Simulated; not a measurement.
Input and output of a self-consistent single point for YMg3 (P-6m2, 4 atoms in the cell) (unnamed code).

Level of theory: PBEsol, PAW files made with PBE (plane waves; the unnamed code).

```
CELL_PARAMETERS angstrom
      3.30799     0.00000     0.00000
     -1.65400     2.86480     0.00000
      0.00000     0.00000    10.93229
ATOMIC_POSITIONS crystal
  Y  0.66667 0.33333 0.50000
  Mg 0.66667 0.33333 0.00000
  Mg 0.33333 0.66667 0.24212
  Mg 0.33333 0.66667 0.75788
```

Reference input (self-consistent single point, DFT, LDA (PW92), plane waves, PAW files made with PBE): basis.ecutwfc = 30.9 Ry; kpoints.mp_grid.grid = 12 12 4; hamiltonian.xc = lda; hamiltonian.pseudopotentials = {kind: paw} (the program's default PAW files); scf.occupations.method = gaussian; scf.occupations.width = 0.0073 Ry. This run's input differs from it in these lines:

Unnamed-code input:
```diff
@@ -15,3 +15,3 @@
 hamiltonian:
-  xc: lda
+  xc: pbesol
   pseudopotentials: { paw: { folder: ./paw }, kind: paw }
```

Log, with long lists cut:

```
SCF iter   1: F=—  HF=-9533.626244 eV  |F-HF|=—  |Δ(HF+E_count)|=         —  Δρ=4.45e-2  dr2=3.90e1  ethr=3.10e-3  ⟨swp⟩=5.8  Hψ=6301  notcnv=0
all-band conjugate gradients solve this SCF's bands
preconditioner: auto → Kerker (q_TF=auto, 2.338 Å⁻¹)
SCF iter   2: F=—  HF=-9531.728056 eV  |F-HF|=—  |Δ(HF+E_count)|=    1.90e0  Δρ=2.01e-2  dr2=7.84e0  ethr=3.10e-3  ⟨swp⟩=2.3  Hψ=2125  notcnv=0  defer=1
   [... lines left out ...]
SCF iter   6: F=—  HF=-9531.146593 eV  |F-HF|=—  |Δ(HF+E_count)|=   1.83e-4  Δρ=1.58e-4  dr2=1.79e-4  ethr=4.53e-6  ⟨swp⟩=1.3  Hψ=1503  notcnv=0  defer=1
SCF iter   7: F=—  HF=-9531.146581 eV  |F-HF|=—  |Δ(HF+E_count)|=   1.29e-5  Δρ=4.05e-5  dr2=1.65e-5  ethr=4.36e-7  ⟨swp⟩=1.7  Hψ=1561  notcnv=0  defer=1
SCF iter   8: F=—  HF=-9531.146599 eV  |F-HF|=—  |Δ(HF+E_count)|=   1.84e-5  Δρ=8.95e-6  dr2=5.49e-7  ethr=4.04e-8  ⟨swp⟩=1.6  Hψ=1491  notcnv=0  defer=1
SCF iter   9: F=-9531.146599 eV  HF=-9531.146599 eV  |F-HF|=1.49e-8  |Δ(HF+E_count)|=   7.07e-8  Δρ=2.03e-6  dr2=1.72e-8  ethr=2.44e-10  ⟨swp⟩=5.0  Hψ=5250  notcnv=0
SCF 1 converged in 9 iterations: F = -9531.146599 eV  dr2 = 1.72e-8
Free energy (F): -9531.146599 eV
Internal energy: -9531.128378 eV  (E = F + TS)
E sigma→0 (E₀):  -9531.137489 eV
Entropy (-TS):   -0.018221 eV (-4.555 meV/atom)
Fermi energy:    6.504744 eV
--- Forces (eV/Å), atoms counted from 1 ---
  atom   1  Y      0.00000000     0.00000000     0.00000000
  atom   2  Mg    -0.00000000     0.00000000     0.00000000
  atom   3  Mg     0.00000000    -0.00000000    -0.06394660
  atom   4  Mg     0.00000000    -0.00000000     0.06394660
--- Stress (GPa, compression-positive) ---
       -0.860366      -0.000000       0.000000
       -0.000000      -0.860366       0.000000
        0.000000       0.000000      -1.836372
  P = ⅓ Tr σ = -1.1857 GPa (-11.857 kbar)
  The stress holds the Pulay correction. Without it, at fixed plane waves, as pw.x and ABINIT print it: P = -1.1907 GPa
```

The run converged in 9 iterations. Against the reference run the pressure goes from -2.60 to -1.19 GPa and the largest force goes from 0.043 to 0.064 eV/Å.

The starting cell comes from a database of computed structures (which also holds hypothetical and non-ambient phases and stackings), without a prior relaxation at this level. The unnamed code's pressure includes its estimate of the finite-basis (Pulay) stress.
